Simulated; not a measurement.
# ZnSnP2, pressure series

The parent structure is ZnSnP2 in the chalcopyrite structure (space group I-42d, No. 122).

```yaml
crystal:
  lattice:
    - [-2.82516, 2.82516, 5.66269]
    - [2.82516, -2.82516, 5.66269]
    - [2.82516, 2.82516, -5.66269]
  atoms:
    - { symbol: Zn, position: [0.75000, 0.25000, 0.50000] }
    - { symbol: Zn, position: [0.00000, 0.00000, 0.00000] }
    - { symbol: Sn, position: [0.25000, 0.75000, 0.50000] }
    - { symbol: Sn, position: [0.50000, 0.50000, 0.00000] }
    - { symbol: P, position: [0.10325, 0.12500, 0.47825] }
    - { symbol: P, position: [0.64675, 0.62500, 0.52175] }
    - { symbol: P, position: [0.37500, 0.89675, 0.02175] }
    - { symbol: P, position: [0.87500, 0.35325, 0.97825] }
```

Cell and atoms are relaxed at each pressure.

The values are results of r2SCAN, without spin-orbit coupling, not measurements.

Computed cases, in order: pressure −2 GPa; pressure −1 GPa; 0 GPa (base); pressure 1.8 GPa; pressure 4.2 GPa; pressure 9 GPa; pressure 18 GPa; pressure 45 GPa; pressure 60 GPa.

Question: Between which two neighbouring cases does the gap turn between direct and indirect?

Answer: Between pressure 1.8 GPa (1.37 eV, direct at Γ) and pressure 4.2 GPa (1.47 eV, indirect, Γ → M–S (33 % along)). The whole series: pressure −2 GPa: 1.10 eV, direct at Γ; pressure −1 GPa: 1.18 eV, direct at Γ; 0 GPa (base): 1.25 eV, direct at Γ; pressure 1.8 GPa: 1.37 eV, direct at Γ; pressure 4.2 GPa: 1.47 eV, indirect, Γ → M–S (33 % along); pressure 9 GPa: 1.37 eV, indirect, Γ → M–S (33 % along); pressure 18 GPa: 1.19 eV, indirect, Γ → M; pressure 45 GPa: 0.72 eV, indirect, Γ → M; pressure 60 GPa: 0.49 eV, indirect, Γ → M.

Load acts through the strain it causes; cell and atoms are relaxed under it. Stability against distortions was not tested. No other phases were tried under pressure.
